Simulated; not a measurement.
TaS2 (P6₃/mmc, No. 194; undistorted form, which takes a superstructure on cooling) was calculated with PBE-D3(BJ) (plane waves, PAW).

Run with plane-wave cutoff 500 eV, scalar-relativistic PAW data made under PBE.

Computed at the level's own relaxed cell.

Give the computed volume per atom, lattice constant a and c axis length.


volume per atom: 18.45 Å³/atom
lattice constant a: 3.301 Å
c axis length: 11.737 Å

Spin–orbit coupling is not included.

Computed values are for the static lattice.

It cost very roughly 4 core-minutes of CPU time.

The program is an electronic-structure code.
